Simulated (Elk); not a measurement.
A self-consistent single point of a sheet of PtSe₂ (3 atoms in the cell) with Elk.

Method: Elk with LDA (PW92), all-electron FP-LAPW, Elk's shipped species files, LAPW+lo basis.

```
PtSe2
1.0
    3.61926     0.00000     0.00000
   -1.80963     3.13437     0.00000
    0.00000     0.00000    16.98204
Pt Se
1 2
Direct
  0.00000   0.00000   0.50000
  0.33333   0.66667   0.58780
  0.66667   0.33333   0.41220
```

Reference input (self-consistent single point, DFT, PBE, all-electron FP-LAPW, Elk's shipped species files, LAPW+lo basis): xctype = 20; rgkmax = 7.5; stype = 0; swidth = 0.00499791 Ha; ngridk = 9 9 1; gmaxvr = 14 1/bohr; nxoapwlo = 1; rmtscf = 0.88; maxscl = 100. This run's input differs from it in these lines:

```diff
@@ -2,5 +2,2 @@
   0
-
-xctype
-  20
```

Output (repeated stretches shortened):

```
│ Self-consistent loop started │
│ Loop number : 1 │
 total energy                :     -23256.7724636
│ Loop number : 2 │
 total energy                :     -23258.7441325
RMS change in Kohn-Sham potential (target) :   0.2554984383     (  0.1000000000E-05)
Absolute change in total energy (target)   :    1.971668903     (  0.1000000000E-03)
│ Loop number : 3 │
 total energy                :     -23272.9230682
RMS change in Kohn-Sham potential (target) :   0.1471239445     (  0.1000000000E-05)
Absolute change in total energy (target)   :    14.67185289     (  0.1000000000E-03)
│ Loop number : 4 │
   [... lines left out ...]
Absolute change in total energy (target)   :   0.5526184104E-03 (  0.1000000000E-03)
│ Loop number : 15 │
 total energy                :     -23290.6001357
RMS change in Kohn-Sham potential (target) :   0.2087621453E-06 (  0.1000000000E-05)
Absolute change in total energy (target)   :   0.1021742428E-03 (  0.1000000000E-03)
│ Loop number : 16 │
 total energy                :     -23290.6001594
RMS change in Kohn-Sham potential (target) :   0.3869056464E-07 (  0.1000000000E-05)
Absolute change in total energy (target)   :   0.1773463737E-05 (  0.1000000000E-03)
Convergence targets achieved

│ Loop number : 17 │

Energies :
 Fermi                       :    -0.461435339783E-01
 total energy                :     -23290.6001650

Density of states at Fermi energy :   0.8502024512E-02
 (states/Hartree/unit cell)

Estimated indirect band gap :   0.2900648024E-01
 from k-point      1 to k-point     10
Estimated direct band gap   :   0.3871851507E-01
 at k-point      3

Charges :
 core                        :    84.00000000
 valence                     :    62.00000000
 interstitial                :    6.586218740
 muffin-tins (core leakage)
  species :    1 (Pt)
   atom    1                 :    76.33913310     (  0.8900471283E-03)
  species :    2 (Se)
   atom    1                 :    31.53732408     (  0.3884857118E-03)
   atom    2                 :    31.53732408     (  0.3884857118E-03)
 total in muffin-tins        :    139.4137813
 total calculated charge     :    145.9761827
 total charge                :    146.0000000
 error                       :   0.2381731243E-01

│ Self-consistent loop stopped │
```

The run converged in 17 iterations. The count includes the last loop, which Elk runs after its targets are met. Against the reference run the gap on the mesh goes from 0.843 to 0.789 eV.

The starting cell was generated: these elements placed on a structure prototype, without a prior relaxation; it need not be a known phase or ordering of this composition. Its lattice was rescaled in the plane by a random factor within 2.5 % of one. Spin-orbit coupling is off. Values depend on the basis (sphere radii, cutoffs, local orbitals), which need not be converged.

Cost on one core of a shared machine: roughly 2 min.
